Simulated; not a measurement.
## Point defect Sn_Zn in wurtzite ZnO

Method: PBE, PAW (plane waves to 420 eV). Cell: 96 sites, 3×2×2 repeats of a cell of 8 atoms; final energies on a 2×2×2 shifted mesh. Site at the start: the Zn site. Charged cells carry a point-charge image correction with potential alignment at far atoms. Dielectric constants: PBE linear response of the host. Host gap at this level: 0.74 eV. These values are not converged in cell size to better than tenths of an eV. Levels are measured in PBE's own, too narrow, gap. Spin–orbit coupling is left out. Each state is the lowest found from its start.

Formation energies E_f are given with the Fermi level at the valence-band maximum. Chemical conditions: O-rich (Δμ(Zn) = -2.85 eV, Δμ(Sn) = -4.88 eV, bounded by SnO2 (Pnnm); only phases computed here count, gases as isolated molecules at 0 K). Reference phases: Sn: beta tin, Zn: hcp Zn.

Charges with a result: +2, 0. Others weren't obtained, and one of them could lie lower, also by skipping a charge.

```
charge         moment (μB)  largest move off a lattice site (Å)  image correction with alignment (eV)  E_f, O-rich (eV)
------  ------------------  -----------------------------------  ------------------------------------  ----------------
+2      not spin-polarised                                 0.12                                  0.95              1.04
0*      not spin-polarised                                 0.10                                     –                 –
```

* At this level the carrier isn't localised at the defect: at charge 0 electrons occupy the conduction band. Such a state is shallow or no state of the defect, and this cell gives it no level.

No usable result was obtained for charge +1, −1.

Flagged in the runs: a host whose relaxation on this sampling wasn't shown to rest, a strain field that reaches the edge of the cell.
